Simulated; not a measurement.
Al (fcc), Σ9 (221) [1-10] symmetric tilt. One Ga atom replaces one Al atom in a bicrystal of 28 atoms (one solute to 25 Å² of one boundary, a high coverage); atoms relaxed, cell held. Energies count from the site farthest from both boundaries, which lies only 4.7 Å away; negative means that the solute is drawn to the site. The cell is neutral. k-points: Γ-centred 4×11×2 mesh; occupations: Fermi-Dirac, 0.10 eV; spin polarisation not allowed. Spin-orbit coupling is left out.

Sites tried, by distance from the nearest boundary plane (Å): 0.64, 0.64, 1.03, 1.96.

Task: Does Ga segregate by PBE, and with what energy at each site?

Result: 0.64 Å: -0.13 eV; 0.64 Å: -0.13 eV; 1.03 Å: -0.08 eV; 1.96 Å: -0.16 eV. The most favoured site tried binds it by 0.16 eV.
